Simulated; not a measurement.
**One system, several functionals: GaN (wurtzite), prismatic {10-10} plane, cut in the gap of 1.86 Å between GaN and GaN layers, slip along 1/3<11-23>**

Plane waves (420 eV; r2SCAN 500 eV), PAW. Every level runs on PBE's geometry and lattice, references too; where a level's own lattice differs, its energies carry a bias. One fault in a tilted cell, atoms relaxed along the normal alone, height held. The relaxation kept the symmetry of its start, so a lower minimum of less symmetry isn't excluded. Γ-centred 8×5×2 mesh, Fermi-Dirac smearing of 0.05 eV. Scalar-relativistic, no spin-orbit coupling.

```json
[
 {"level": "LDA", "highest fault energy of the shifts 1/6, 1/3, 1/2 and 2/3 (J/m²)": "4.17", "pressure of the bulk reference at PBE's lattice (GPa)": "-11.0", "cost of a single point against PBEsol's (rough)": "0.9"},
 {"level": "PBEsol", "highest fault energy of the shifts 1/6, 1/3, 1/2 and 2/3 (J/m²)": "4.29", "pressure of the bulk reference at PBE's lattice (GPa)": "-5.9", "cost of a single point against PBEsol's (rough)": "1"},
 {"level": "PBE", "highest fault energy of the shifts 1/6, 1/3, 1/2 and 2/3 (J/m²)": "4.42", "pressure of the bulk reference at PBE's lattice (GPa)": "0.0", "cost of a single point against PBEsol's (rough)": "like PBEsol"},
 {"level": "r2SCAN", "highest fault energy of the shifts 1/6, 1/3, 1/2 and 2/3 (J/m²)": "4.57", "pressure of the bulk reference at PBE's lattice (GPa)": "-6.1", "cost of a single point against PBEsol's (rough)": "2"}
]
```
